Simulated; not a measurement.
## The (331) surface of fcc La in its 1x1 cell, outermost plane spacing 1.21 Å in the ideal cut

Method: r2SCAN, at the PBE geometry (plane waves to 500 eV, PAW).

Slab: 9 atoms, 9.7 Å thick at the start (thin: gaps and levels are the slab's own); k 10x5x1, smearing 0.1 eV, dipole-corrected; single point; on the structure that PBE left under its start's symmetry; no spin, no spin-orbit, no U.

```yaml
surface energy (mean of both faces): 0.80 J/m²
work_function_of_the_top_face: 2.93 eV
cost: about 6 core-minutes (a rough figure)
```
